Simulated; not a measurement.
The parent structure is TiH$_{2}$ (space group I4/mmm, No. 139; a = 3.112 Å, c = 4.332 Å; relaxed with 0.1 eV smearing). Axes: x, y, z lie along a, b, c of the conventional cell.

Computed with plane-wave PAW DFT at the PBEsol level (unnamed code 420 eV), scalar-relativistic without spin-orbit coupling.

The change: the cell is compressed by 4.66 % along y with no lateral relaxation; the atoms relax in the strained cell.

Question: Predict the stress tensor and what it implies for the stiffness.

Answer: Stress of the strained cell less that of the base (GPa, compression positive):
```
    6.8     0.0     0.0
    0.0     8.7     0.0
    0.0     0.0     8.0
```

Then −Δσ_ii/ε with ε = -0.0466 gives secant stiffness values (nonlinear terms included at this strain): C22 ≈ 187 GPa, C12 ≈ 146 GPa and C23 ≈ 173 GPa.

As a check, the harmonic strain energy −½ V₀ Δσ:ε is 8.8 meV/atom; the computed energy rise is 8.5 meV/atom.

Stability against distortions was not tested. All final runs are without spin polarisation.
